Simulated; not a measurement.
Cell and atoms of molten Si24O46F4: The frame is taken from the liquid, at a set temperature of 3200 K (mean kinetic temperature of the stretch 3600 K), run with the CHGNet potential and a short-range wall. O and F atoms were pushed apart under 1.9 Å during the dynamics, to hinder bonds among them. The volume is set by the preparation, not predicted. It is a model cell: composition and starting density were chosen by hand, and all elements were melted together. The stretch lasted under a few ps.

```
CELL_PARAMETERS angstrom
     10.53231     0.00000     0.00000
      0.00000    10.53231     0.00000
      0.00000     0.00000    10.53231
ATOMIC_POSITIONS crystal
  Si 0.16934 0.85786 0.99601
  Si 0.36050 0.93475 0.11800
  Si 0.57087 0.16427 0.59561
  Si 0.90449 0.66061 0.38998
  Si 0.31844 0.34742 0.98852
  Si 0.50099 0.09864 0.18319
  Si 0.39742 0.76401 0.51986
  Si 0.89227 0.37859 0.44071
  Si 0.75733 0.34834 0.65939
  Si 0.88572 0.38271 0.92026
  Si 0.08841 0.28909 0.07852
  Si 0.20495 0.58750 0.02505
  Si 0.03517 0.91468 0.45117
  Si 0.00071 0.15261 0.34560
  Si 0.40582 0.57113 0.40295
  Si 0.46869 0.37545 0.24905
  Si 0.10557 0.94923 0.75913
  Si 0.33087 0.99612 0.61967
  Si 0.74058 0.17899 0.33526
  Si 0.47201 0.68651 0.11011
  Si 0.51350 0.16985 0.94739
  Si 0.60984 0.92813 0.81355
  Si 0.73742 0.56502 0.16916
  Si 0.87035 0.05520 0.67609
  O  0.60163 0.62282 0.07504
  O  0.00603 0.77972 0.34275
  O  0.42137 0.25758 0.87507
  O  0.07401 0.25026 0.22219
  O  0.62668 0.45808 0.25335
  O  0.38286 0.84720 0.64180
  O  0.11652 0.03638 0.38286
  O  0.82112 0.61488 0.26050
  O  0.67610 0.17982 0.46474
  O  0.07656 0.95356 0.91440
  O  0.42534 0.38433 0.09722
  O  0.87465 0.11157 0.29205
  O  0.47390 0.22700 0.25572
  O  0.34671 0.67158 0.02407
  O  0.14217 0.87018 0.55060
  O  0.43121 0.10252 0.05600
  O  0.29280 0.67365 0.45251
  O  0.76423 0.36269 0.82883
  O  0.20682 0.25885 0.02479
  O  0.42889 0.00418 0.27022
  O  0.41176 0.16083 0.59633
  O  0.55134 0.06424 0.84547
  O  0.53530 0.79917 0.87486
  O  0.00407 0.47637 0.85110
  O  0.92337 0.29506 0.04723
  O  0.78827 0.46235 0.55847
  O  0.91119 0.98808 0.52597
  O  0.29634 0.47406 0.89597
  O  0.97957 0.52238 0.46478
  O  0.99215 0.04005 0.73908
  O  0.82273 0.31689 0.33235
  O  0.65555 0.10902 0.23965
  O  0.42348 0.42886 0.38206
  O  0.60445 0.31254 0.68604
  O  0.42361 0.64068 0.26061
  O  0.32099 0.91460 0.93308
  O  0.98517 0.25563 0.44863
  O  0.22536 0.04847 0.72492
  O  0.76658 0.95997 0.77010
  O  0.11168 0.71669 0.01077
  O  0.19828 0.94105 0.12907
  O  0.79534 0.18591 0.67400
  O  0.14166 0.47092 0.10720
  O  0.44891 0.83051 0.12548
  O  0.53027 0.63722 0.49992
  O  0.65572 0.17499 0.01492
  F  0.80997 0.72280 0.47836
  F  0.49639 0.83344 0.42058
  F  0.58304 0.99858 0.63367
  F  0.79520 0.44056 0.09317
```

The numbers are results of PBE, scalar-relativistic without spin-orbit coupling (plane waves to 420 eV, PAW), not measurements. Sampling: the zone centre alone; Fermi-Dirac width 0.1 eV; no spin polarisation.

Problem. What static pressure (without the ions' kinetic part) does the frame have on this sampling and cutoff?

Solution. 20.7 kbar

Problem. Give the forces on the atoms.

Solution. 
| atom | Fx | Fy | Fz |
|---|---|---|---|
| Si1 | 3.38 | 3.16 | -0.31 |
| Si2 | -6.89 | 6.47 | -1.18 |
| Si3 | 0.56 | 2.46 | 0.56 |
| Si4 | 4.49 | -1.50 | -1.04 |
| Si5 | 5.81 | 3.79 | -5.38 |
| Si6 | 7.54 | 3.17 | 6.89 |
| Si7 | 5.67 | -3.55 | -3.55 |
| Si8 | 2.97 | 5.63 | 3.89 |
| Si9 | -2.78 | -1.17 | 5.02 |
| Si10 | 3.54 | 2.83 | -1.77 |
| Si11 | -13.17 | 5.92 | 6.99 |
| Si12 | 2.49 | -1.94 | -2.72 |
| Si13 | -0.33 | 0.12 | -1.04 |
| Si14 | 7.93 | -0.19 | -3.09 |
| Si15 | 3.86 | 6.64 | -0.18 |
| Si16 | 5.19 | 1.62 | -3.33 |
| Si17 | 2.45 | 0.41 | 0.47 |
| Si18 | -0.70 | 2.91 | 0.78 |
| Si19 | 2.39 | 0.43 | -3.85 |
| Si20 | -2.23 | -2.88 | 2.69 |
| Si21 | 5.95 | 0.25 | -1.02 |
| Si22 | 1.14 | -2.27 | 1.08 |
| Si23 | -14.59 | -8.61 | -6.56 |
| Si24 | -8.00 | -3.34 | -3.74 |
| O25 | 5.12 | -0.36 | 0.60 |
| O26 | -1.22 | 0.58 | 2.56 |
| O27 | -3.56 | 3.22 | 1.38 |
| O28 | -0.28 | -2.34 | 2.69 |
| O29 | -1.04 | 0.00 | -0.75 |
| O30 | -0.78 | 2.58 | 1.75 |
| O31 | -3.54 | 0.98 | -0.76 |
| O32 | 7.79 | 5.12 | 7.32 |
| O33 | -3.82 | -0.39 | 6.07 |
| O34 | 0.08 | -2.17 | -0.25 |
| O35 | -1.31 | 0.66 | 0.73 |
| O36 | -2.76 | -3.52 | -0.98 |
| O37 | -1.40 | 2.32 | 2.06 |
| O38 | -3.03 | -2.70 | -0.10 |
| O39 | 0.75 | 0.09 | 3.03 |
| O40 | -4.25 | -2.88 | -1.34 |
| O41 | -0.95 | -0.72 | 0.83 |
| O42 | 1.29 | 0.71 | -0.93 |
| O43 | 7.83 | -5.67 | -5.09 |
| O44 | -3.01 | -2.59 | -2.23 |
| O45 | 0.27 | -3.11 | -0.45 |
| O46 | -0.51 | -1.45 | -1.71 |
| O47 | 3.09 | 3.56 | -2.38 |
| O48 | -3.37 | -2.87 | 2.58 |
| O49 | 3.88 | -1.30 | -2.61 |
| O50 | 0.74 | -4.36 | 0.07 |
| O51 | -0.42 | -0.19 | 0.50 |
| O52 | -2.30 | 0.06 | 2.87 |
| O53 | -1.87 | 0.80 | -3.92 |
| O54 | 3.99 | 1.82 | 2.01 |
| O55 | -5.05 | 0.79 | -3.75 |
| O56 | -2.08 | -2.23 | -2.33 |
| O57 | -2.18 | -3.51 | 1.25 |
| O58 | -1.21 | -3.10 | -3.84 |
| O59 | 0.20 | -1.06 | -1.30 |
| O60 | -2.29 | -1.42 | 2.57 |
| O61 | 1.85 | 2.19 | 5.39 |
| O62 | 1.35 | -1.44 | -1.17 |
| O63 | -0.35 | -0.25 | -0.62 |
| O64 | 0.15 | -1.36 | -0.17 |
| O65 | 1.15 | -1.15 | 0.90 |
| O66 | 1.16 | 1.64 | -1.23 |
| O67 | -0.09 | 0.12 | -0.21 |
| O68 | 6.69 | -2.51 | 0.98 |
| O69 | -5.07 | -0.83 | 0.33 |
| O70 | -2.34 | 1.04 | -0.22 |
| F71 | -1.92 | 0.88 | 1.87 |
| F72 | -1.74 | 1.77 | 0.81 |
| F73 | 0.23 | 1.23 | -1.51 |
| F74 | -0.56 | 2.99 | -0.89 |
(forces in eV/Å)
